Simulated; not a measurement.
Consider this model of amorphous Si24O53V2.

```xyz
79
Lattice="10.1939 -0.3504 -0.1871 -0.3504 11.0318 -0.0954 -0.1871 -0.0954 10.5279" Properties=species:S:1:pos:R:3 pbc="T T T"
Si     3.3126     3.2103     4.8465
Si     3.3367     0.3684    10.3089
Si    -0.0135     4.6027     9.2776
Si     7.5573     8.9031     3.8605
Si     3.4215     1.5192     7.4397
Si     8.4761    -0.3518    10.1985
Si     2.7357     2.3600     2.0749
Si     1.2715     5.4913     3.9272
Si     3.4260     9.9528     5.4972
Si     4.9181     6.3271     9.0793
Si     3.1095     7.4999     7.0519
Si     1.9732     8.6185     3.4093
Si     7.4552     8.1599     8.6129
Si     2.6267     8.2186     9.8382
Si     7.8989     6.9390     5.9631
Si     9.6335     9.0334     1.6207
Si     5.8560     3.4287     8.3087
Si     6.1172     0.6890     1.1289
Si     6.2753     4.3852     5.4310
Si    -0.4122     7.3557    10.3342
Si     8.3664     1.9642     8.3833
Si     4.8047     9.4364     3.0371
Si     0.3453     3.7447     1.6363
Si     0.4850     5.9386     6.6420
O      0.7143     3.8541     0.0395
O      7.2216     3.8830     4.1292
O      5.2217    10.4594     1.8686
O      3.3715     3.6344     1.4095
O      2.9072     9.7502    10.3149
O      0.2303     5.2121     5.1886
O      0.9319     5.2188     8.0707
O      6.6595     5.9635     5.5302
O      9.2827     3.2657     8.1862
O      8.4844     9.4710     2.6707
O      8.8588     3.1940     1.7058
O      7.3188     8.0639     6.9947
O      9.2020     6.2676     6.6865
O      6.2945     2.0330     2.1240
O      5.3366     4.7252     9.1872
O      9.3892     5.4664     9.8273
O      4.5071    10.3386     4.3543
O      7.3830    10.1269     4.9478
O      4.9408     0.7987    10.3927
O      1.0567     2.4534     2.2809
O      0.6056     5.0972     2.4954
O      3.9437     8.5223     6.1098
O      1.5892     7.0766     3.7080
O      3.4559     8.5936     2.6860
O      1.8176     6.8333     6.3297
O      6.6545     3.8529     6.9275
O      9.3201     7.5260     1.0581
O      2.7457     1.0171     8.8855
O      4.6812     2.4082     7.9178
O      6.9770     2.4920     9.0713
O      3.2798     2.0941     3.6547
O      8.3211     1.2598     6.8972
O      3.8387     7.0944    10.0968
O      2.5052     4.5373     4.3518
O      7.6559     0.4149     0.7406
O      2.7485     2.4964     6.2616
O      7.2199     9.6784     9.1684
O      8.5111     1.5360     3.8667
O      1.1991     7.6318    10.4002
O      4.7804     3.9091     5.1090
O      6.2000     1.3670     5.2785
O      2.0091     9.5712     4.7575
O      2.8393     0.9698     1.1594
O      2.4571     8.3851     8.2359
O      4.2049     6.4181     7.5990
O      3.7175     0.0916     6.6971
O      6.0881     8.4507     3.3140
O      9.0117     7.8521     8.9901
O      8.3521     7.6891     4.5863
O      9.5509    10.0852     0.3720
O      9.0988     0.8520     9.3087
O      6.3295     7.1528     9.2364
O      0.9155     9.3821     2.4468
V      7.6966     2.7247     2.9086
V      7.6846     0.8177     5.3318
```

Level of theory: PBE, scalar-relativistic without spin-orbit coupling (plane waves to 420 eV, PAW). The spin-polarised run behind the charges ended with no net moment but with small opposed local moments (0.47 μB in absolute sum, partly on the singly bonded O28), and with levels only 0.05 eV apart at the Fermi energy. The starting moments were not kept, and the charges of O28 and the V atoms may differ in another spin state or with another functional.

A CHGNet melt-quench gave the starting glass, which DFT then relaxed. O atoms were pushed apart under 1.9 Å during the dynamics, to hinder bonds among them. The hot cell started wider than the set density and was brought back towards it in steps. It is the lowest in DFT energy of 3 quenches. It is a model cell: composition and starting density were chosen by hand, and all elements were melted together. No dispersion term was used. Its density started from a set value of 2.28 and ended at 2.28 g/cm³. The simulated quench (nominally 480 K/ps over its main leg) is rapid and tends to freeze in more defects than a deposited or slowly cooled glass has. Values belong to this one cell and scatter from quench to quench. The volume was held where the preparation left it and the shape relaxed, at a PBE pressure of 0.6 GPa. Stress components on the final sampling reach 0.6 GPa.

Neighbours within Si-Si 2.60 Å, Si-O 1.90 Å, Si-V 2.71 Å, O-O 1.58 Å, O-V 2.41 Å, V-V 2.97 Å count as bonded. Two cations that share two anions don't count as bonded, nor two that share one unless they lie closer than Si-Si 2.38 Å, Si-V 2.63 Å, V-V 2.89 Å.

**Question.** Give the coordination numbers, mean bond lengths and angles.

**Answer.** 
```
Property                                                          Value
---------------------------------  ------------------------------------
Mean coordination of Si by anions                      4.00 (24 with 4)
Mean coordination of O                       1.96 (2 with 1, 51 with 2)
Mean coordination of V by anions                        4.00 (2 with 4)
Mean Si-O bond                     1.637 Å (spread 0.023 Å, 96 counted)
Mean O-V bond                       1.734 Å (spread 0.064 Å, 8 counted)
Bond angle at Si                               mean 109.5°, spread 5.8°
Bond angle at O                               mean 139.0°, spread 14.6°
Bond angle at V                                mean 109.4°, spread 5.1°
```

**Question.** Which atoms depart from the most common coordination of their element?

**Answer.** O28 has 1 (Si7 1.57 Å); O65 has 1 (V79 1.58 Å).

**Question.** List the pairs of like atoms that count as bonded by the rules above.

**Answer.** There are none by these rules.

**Question.** What Bader charges do the atoms carry, from a run on the zone centre alone?

**Answer.** Means (range): Si +3.28 e (+3.22 to +3.29), O -1.57 e (-1.65 to -0.71), V +2.21 e (+2.19 to +2.23).
```csv
atom,charge (e)
Si1,+3.28
Si2,+3.27
Si3,+3.28
Si4,+3.28
Si5,+3.28
Si6,+3.29
Si7,+3.22
Si8,+3.29
Si9,+3.28
Si10,+3.27
Si11,+3.28
Si12,+3.28
Si13,+3.28
Si14,+3.28
Si15,+3.28
Si16,+3.29
Si17,+3.28
Si18,+3.28
Si19,+3.28
Si20,+3.28
Si21,+3.28
Si22,+3.29
Si23,+3.26
Si24,+3.26
O25,-1.63
O26,-1.25
O27,-1.65
O28,-1.42
O29,-1.64
O30,-1.63
O31,-1.63
O32,-1.63
O33,-1.64
O34,-1.65
O35,-1.21
O36,-1.64
O37,-1.64
O38,-1.22
O39,-1.63
O40,-1.65
O41,-1.64
O42,-1.29
O43,-1.63
O44,-1.64
O45,-1.64
O46,-1.64
O47,-1.65
O48,-1.64
O49,-1.64
O50,-1.64
O51,-1.64
O52,-1.62
O53,-1.65
O54,-1.63
O55,-1.63
O56,-1.30
O57,-1.63
O58,-1.65
O59,-1.65
O60,-1.63
O61,-1.64
O62,-0.93
O63,-1.65
O64,-1.64
O65,-0.71
O66,-1.64
O67,-1.64
O68,-1.65
O69,-1.64
O70,-1.65
O71,-1.63
O72,-1.65
O73,-1.63
O74,-1.63
O75,-1.63
O76,-1.65
O77,-1.64
V78,+2.23
V79,+2.19
```
